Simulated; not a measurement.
A run: LiCl with a change (biaxial strain +1.25 %, plane normal [111], relaxed out of plane); Kohn–Sham DFT with the PBEsol functional, run with PAW and 420 eV plane waves, without spin-orbit coupling.

Input:

Input:
```yaml
crystal:
  lattice:
    - [3.6256908285, 0, 0]
    - [1.8128454143, 3.1399403638, 0]
    - [1.8128454143, -1.0466467879, 2.9055426064]
  atoms:
    - { symbol: Li, position: [0, 0, 0] }
    - { symbol: Cl, position: [0, 0.5, 0.5] }
basis: { ecutwfc: 420, ecutrho_ratio: 4, xc_grid: 2, fft_grid_basis: typed }
kpoints: { mp_grid: { grid: [11, 11, 11] } }
hamiltonian:
  xc: pbesol
  dispersion: none
  pseudopotentials: { kind: paw }
scf: { occupations: { method: fermi_dirac, width: 0.05 } }
relax: { f_tol: 0.005, max_steps: 50, cell: { stress_tol: 0.01, fix: [a, b, gamma] } }
output: { forces: true, stress: true }
checkpoint: { write: state.ck, write_every: 1000 }
```

Output (explanatory and most iteration lines left out):

```
Relaxation: its limit of steps is 50 (relax.max_steps)
Pseudopotential: Li, paw, valence charge 3
Pseudopotential: Cl, paw, valence charge 7
Crystal: 2 atoms, lattice volume = 33.078 Å³
Basis set: ecut = 420 eV, 633 PW (Γ), exchange–correlation on 50×50×48 points (8 copies of the dense FFT grid, shifted against one another)
Bands: 9, of which v1, the nominal top of the filled ones, is band 5 counted from 1 (4 counted from 0)
Symmetry: 12 space group operations
Space group: R-3m (ITA 166), of the structure as read, at distance tolerance 3.2e-5 Å
k-points: 146 of 1331
Functional: x = pbesol(κ = 0.804, μ = 0.12345679012345678), c = pbesol(β = 0.046)
SCF iter   1: F=—  HF=-1267.481677 eV  |F-HF|=—  |Δ(HF+E_count)|=         —  Δρ=3.87e-3  dr2=6.58e-3  ethr=1.77e-3  ⟨swp⟩=6.6  Hψ=9587  notcnv=0
SCF iter   2: F=—  HF=-1267.479097 eV  |F-HF|=—  |Δ(HF+E_count)|=   2.58e-3  Δρ=1.17e-3  dr2=2.44e-4  ethr=6.58e-5  ⟨swp⟩=2.5  Hψ=3104  notcnv=0
SCF 1 converged in 6 iterations: F = -1267.479020 eV  dr2 = 1.39e-11
relax step   1: F+E_penalty+E_count = -1267.47902048 eV  Δ(F+E_penalty+E_count) = +0.000e0 eV  max|allowed force component| = 1.118e-30 eV/Å  Δτ_max = 0.0000 Å  P = -0.621 GPa  Ω = 33.078 Å³  fix = [a, b, gamma]  reactions: a -0.921, b -0.921 GPa  (6 SCF iters, dr2 threshold 1.00e-7 eV, accepted)
Crystal: 2 atoms, lattice volume = 33.071 Å³
SCF iter   1: F=—  HF=-1267.479029 eV  |F-HF|=—  |Δ(HF+E_count)|=         —  Δρ=5.75e-6  dr2=8.26e-9  ethr=2.04e-10  ⟨swp⟩=3.2  Hψ=10810  notcnv=0
SCF iter   2: F=—  HF=-1267.479021 eV  |F-HF|=—  |Δ(HF+E_count)|=   7.92e-6  Δρ=3.07e-6  dr2=2.68e-9  ethr=8.26e-11  ⟨swp⟩=2.0  Hψ=2044  notcnv=0
SCF 2 converged in 3 iterations: F = -1267.479021 eV  dr2 = 8.44e-10
relax step   2: F+E_penalty+E_count = -1267.47902111 eV  Δ(F+E_penalty+E_count) = -6.267e-7 eV  max|allowed force component| = 6.229e-30 eV/Å  Δτ_max = 0.0000 Å  P = -0.614 GPa  Ω = 33.071 Å³  energy of the carried Pulay correction = +1.239e-7 eV  fix = [a, b, gamma]  reactions: a -0.918, b -0.918 GPa  (3 SCF iters, dr2 threshold 8.60e-10 eV, accepted)
Crystal: 2 atoms, lattice volume = 33.071 Å³
SCF iter   1: F=—  HF=-1267.479027 eV  |F-HF|=—  |Δ(HF+E_count)|=         —  Δρ=4.04e-6  dr2=1.86e-9  ethr=1.29e-5  ⟨swp⟩=1.7  Hψ=11886  notcnv=0
SCF iter   2: F=—  HF=-1267.479021 eV  |F-HF|=—  |Δ(HF+E_count)|=   5.75e-6  Δρ=2.04e-6  dr2=5.14e-10  ethr=1.86e-11  ⟨swp⟩=3.8  Hψ=2994  notcnv=0
SCF 3 converged in 5 iterations: F = -1267.479021 eV  dr2 = 3.70e-13
SCF converged after 5 iterations
Free energy (F): -1267.479021 eV
Internal energy: -1267.479021 eV  (E = F + TS)
E sigma→0 (E₀):  -1267.479021 eV
Fermi energy:    5.055992 eV
--- Forces (eV/Å), atoms counted from 1 ---
  atom   1  Li    -0.00000000     0.00000000     0.00000000
  atom   2  Cl     0.00000000     0.00000000     0.00000000
--- Stress (GPa, compression-positive) ---
       -0.918082      -0.000000       0.000000
       -0.000000      -0.918082       0.000000
        0.000000       0.000000      -0.005157
  P = ⅓ Tr σ = -0.6138 GPa (-6.138 kbar)
--- Relaxed structure (2 steps of the walk, 2 accepted, 1 SCFs on fresh bases) ---
  cell:  # Å, volume = 33.0712 Å³
    - [3.6256908285293017, -2.886747834160133e-11, -4.159505839101503e-11]
    - [1.8128454142896508, 3.13994036376019, -3.880884883285623e-11]
    - [1.812845414289644, -1.0466467879226453, 2.9049454055996784]
  atoms:
    - { symbol: Li, position: [5.187400278285654e-38, 7.244494943249026e-49, 7.426159100462352e-49] }
    - { symbol: Cl, position: [-5.551115123125783e-17, 0.4999999999999999, 0.49999999999999994] }
```

No phonon test of stability was made. The cell was made from LiCl in the rock salt structure (space group Fm-3m, No. 225) by this change: biaxial strain +1.25 %, plane normal [111], relaxed out of plane.
